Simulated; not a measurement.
Consider this model of amorphous carbon (C₆₄).

```xyz
64
Lattice="8.7517 0.3194 -0.1879 0.3195 9.0458 0.0327 -0.1882 0.0327 8.6055" Properties=species:S:1:pos:R:3 pbc="T T T"
C      6.2534     2.1278     7.1126
C      6.7897     7.4453     6.4099
C      8.0412     6.1686     4.7116
C      5.6609     1.5288     8.2991
C      5.5380     2.1782     4.4156
C      3.4324     6.4484     4.4989
C      8.3726     8.4756     4.7024
C      8.3215     2.9028     3.1981
C      7.1626     3.9871     3.6755
C      4.7014     4.4295     4.2958
C      4.1154     1.7231     4.5575
C      2.8607     2.9323     1.1815
C      3.4045     3.3370     6.2804
C      1.8239     2.4725     2.1142
C      0.5357     3.0526     2.4636
C      6.5165     1.2369     4.8841
C      6.7526     6.1681     7.1084
C      5.2324     2.4988     0.3956
C      6.0603     3.7232     0.0299
C      7.3883     6.5764    -0.0936
C      3.1798     7.6855     3.7498
C      6.7672     4.8376     2.3142
C      3.0532     5.5962     5.5958
C      5.7630     3.4656     4.0287
C      3.3880     1.9647     5.8563
C      7.5997     7.4145     5.2694
C      5.9922     9.1384     8.3273
C      3.5563     1.3431     3.3789
C      2.5145     5.4540     6.8869
C      6.3594     0.9590     6.2675
C      2.6703     3.9564     0.1340
C      1.8945     6.1434     7.9703
C      5.1331     6.6191     2.9598
C      6.5733     4.2569     1.1336
C      0.7404     7.5752     4.2553
C      0.6164     4.4100     2.2329
C      4.9367     8.8016     1.9208
C      8.4181     7.1123     8.3419
C      7.4259     4.9259     5.0107
C      5.8337     8.2925     0.8525
C      2.1476     5.2672     0.4758
C      0.8702     7.2010     8.0028
C      4.2548     1.0990     2.1111
C      2.1588     1.4730     3.0410
C      6.2063     6.2233     2.1480
C      4.5315     5.7734     3.8823
C      4.0872     2.2322     1.2133
C      2.6205     1.0416     6.4722
C      1.3668     5.3819     1.6234
C      6.5140     8.7668     7.0180
C      4.3929     7.8265     2.8585
C      1.8207     0.1946     7.0057
C      6.4627     6.9973     1.0095
C      0.3891     6.2217     4.0228
C      7.7034     0.7557     4.3622
C      3.7529     4.3089     5.3360
C      0.7484     5.6080     2.8623
C      8.5862     1.5523     3.5888
C      6.8652     4.8143     6.4272
C      1.2658     8.4434     7.5304
C      1.8677     8.3365     3.8642
C      6.4235     3.5892     7.2214
C      1.1658     0.6734     3.5840
C      2.8036     4.0683     7.3811
```

The numbers are results of PBE, scalar-relativistic without spin-orbit coupling (plane waves to 420 eV, PAW), not measurements. In the spin-polarised cell the level spacing at the Fermi energy can part levels of unlike spin.

Preparation: random packing, a CHGNet melt and quench, and a DFT relaxation. The hot cell started wider than the set density and was brought back towards it in steps. It is the lowest in DFT energy of 2 quenches. It is a model cell: composition and starting density were chosen by hand, and all elements were melted together. No dispersion term was used. A short ab initio anneal came between quench and relaxation. Its density started from a set value of 1.88 and ended at 1.88 g/cm³. Cooling (nominally 1600 K/ps over its main leg) ran many orders faster than in experiment, which tends to leave more defects and strain. A cell of this size samples the disorder only roughly. The volume was held where the preparation left it and the shape relaxed, at a PBE pressure of -1.0 GPa (tension). Stress components on the final sampling reach 1.4 GPa. On a 2×2×2 Γ-centred mesh force components of up to 0.30 eV/Å stay, since the relaxation ran on one k-point at (1/4, 1/4, 1/4).

Cut-offs for bonds: C-C 1.78 Å.

Give the coordination numbers, mean bond lengths and angles.


```json
{
  "Mean coordination of C": "2.94 (5 with 2, 58 with 3, 1 with 4)",
  "Mean C-C bond": "1.439 Å (spread 0.066 Å, 94 counted)",
  "Bond angle at C": "mean 120.4°, spread 15.9°"
}
```

Which atoms depart from the most common coordination of their element?

C9 has 4 (C24 1.53 Å, C22 1.65 Å, C39 1.65 Å, C8 1.66 Å); C34 has 2 (C19 1.33 Å, C22 1.33 Å); C38 has 2 (C20 1.33 Å, C42 1.38 Å); C48 has 2 (C52 1.28 Å, C25 1.35 Å); C52 has 2 (C48 1.28 Å, C60 1.28 Å); C60 has 2 (C52 1.28 Å, C42 1.39 Å).
